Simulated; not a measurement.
# V4GaS8, response to strain

Consider V$_{4}$GaS$_{8}$ (space group F-43m, No. 216; a = 9.508 Å). Axes: x, y, z lie along the cube axes.

Strains are applied to the cell and any free atomic positions relax; under biaxial strain the out-of-plane vector relaxes too.

The values are results of PBEsol (PAW; 420 eV plane waves; without spin-orbit coupling), not measurements.

Candidates:
(a) uniaxial strain ε_xx = −5.93 %
(b) biaxial strain +2.12 %, plane normal [001], relaxed out of plane
(c) isotropic strain −1.14 %
(d) strain tensor (xx, yy, zz, yz, xz, xy) = (−0.24, −0.94, +2.22, −1.78, +1.21, +2.68) %

Notes on the quantities. energy relative to the base: free energy F.

Task: Order them by energy relative to the base, lowest first.

Result: (c) isotropic strain −1.14 % (+5.7 meV/atom), (b) biaxial strain +2.12 %, plane normal [001], relaxed out of plane (+6.8 meV/atom), (d) strain tensor (xx, yy, zz, yz, xz, xy) = (−0.24, −0.94, +2.22, −1.78, +1.21, +2.68) % (+17 meV/atom), (a) uniaxial strain ε_xx = −5.93 % (+28 meV/atom)

Without a gap, meshes like the base's 7×7×7 leave anisotropic stresses uncertain by several tenths of a GPa, and small strain energies with them. No phonon test of stability was made. Seeded moments were not kept for the base. All final runs are without spin polarisation. An odd electron count without spin: V4GaS8.
